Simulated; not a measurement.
zinc blende GaAs, (110) cell, strained to GaAs -1.0% (held in plane at the lattice of GaAs strained by -1 %) (the substrate's cell is 0.1 % off cubic on its mesh, so the two in-plane strains differ): strain -0.97 and -1.07 % in plane, +0.53 % along the normal after relaxing.

```
CELL_PARAMETERS angstrom
      4.02353     0.00000     0.00000
      0.00000     5.68434     0.00000
      0.00000     0.00000     4.08444
ATOMIC_POSITIONS crystal
  Ga 0.00000 0.99899 0.00000
  As 0.50000 0.25101 0.00000
  Ga 0.50000 0.49899 0.50000
  As 0.00000 0.75101 0.50000
```

Methods: PBE (plane waves to 420 eV, PAW); PBE with spin-orbit coupling (plane waves to 420 eV, PAW); HSE06 (plane waves to 420 eV, PAW). Geometries and values that name no level are of the first. Values not marked SOC have no spin–orbit coupling; PBE gaps are too small against experiment. Its k-point mesh 8×6×8, Fermi–Dirac width 0.01 eV. HSE06 ran on meshes of its own (5×4×5); its edges and gaps are taken over the mesh and over extra points off it, mostly where PBE has its edges.

All levels ran on one geometry.

| level | mesh | gap (eV) | valence edge over the mean potential (eV) | conduction edge (eV) |
|---|---|---|---|---|
| PBE | 8×6×8 | 0.23 | 1.73 | 1.96 |
| HSE06 | 5×4×5 | [?] | [?] | [?] |
| PBE+SOC | 8×6×8 | 0.13 | 1.83 | 1.96 |

Problem. Complete the blanks.

Solution. 
- HSE06, gap (eV): 1.09
- HSE06, valence edge over the mean potential (eV): 1.33
- HSE06, conduction edge (eV): 2.42
